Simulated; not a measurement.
Results of PBEsol (PAW) for chalcopyrite LiInTe2.

Numerical settings: plane-wave cutoff 520 eV, 8×8×8 k mesh, Fermi–Dirac smearing 0.01 eV, scalar-relativistic PAW data made under PBE.

Results at a series of volumes:

```json
[
 {"V (Å³/atom)": "31.096", "E − E_lowest (meV/atom)": "4.50"},
 {"V (Å³/atom)": "31.743", "E − E_lowest (meV/atom)": "1.08"},
 {"V (Å³/atom)": "32.391", "E − E_lowest (meV/atom)": "0.00"},
 {"V (Å³/atom)": "33.039", "E − E_lowest (meV/atom)": "1.00"},
 {"V (Å³/atom)": "33.687", "E − E_lowest (meV/atom)": "3.87"}
]
```

**Question.** What bulk modulus B0 and pressure derivative B′ does a third-order Birch–Murnaghan fit give?

**Answer.** V0 = 32.391 Å³/atom, B0 = 25.8 GPa, B′ = 4.6 (fit to the energies at full precision).

Shape and atoms are relaxed at each volume.

Measured, for comparison: equilibrium volume per atom 31.88 Å³/atom (temperature not stated, no zero-point or thermal correction, from a published cell, temperature and pressure not stated; as tabulated in Ma and Brik (2014), arXiv:1410.7489). Computed less measured: equilibrium volume per atom +1.6 %.

Spin–orbit coupling is not included.

Computed values are for the static lattice.
